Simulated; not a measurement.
Take PtS₂ in the CdI2 type structure (space group P-3m1, No. 164; a = 3.560 Å, c = 4.382 Å; layered; relaxed with 0.1 eV smearing) as the base. Axes: x lies along a and z along c of the hexagonal cell.

Computed with PBEsol-D3(BJ)/PAW, no SOC. This level pulls the layers too close together: c comes out far shorter than measured, and the base has no band gap, whereas real bulk PtS₂ is a semiconductor. The response to strain is that of this collapsed structure.

For the base:

| Item | Result |
|---|---|
| Shortest interatomic distance | 2.374 Å |

Modification: compressive biaxial strain of 3.81 % in the plane normal to [001], as in epitaxy on a mismatched substrate; the out-of-plane cell vector and the atoms relax.

### Question
Estimate the effect on the in-plane stress, out-of-plane strain and shortest interatomic distance.

### Answer
The mean in-plane stress (compression positive) is +11.4 GPa; the out-of-plane strain is +5.05 %; the shortest interatomic distance shrinks by 0.0248 Å (2.374 Å → 2.350 Å).

No phonon test of stability was made. All final runs are without spin polarisation.
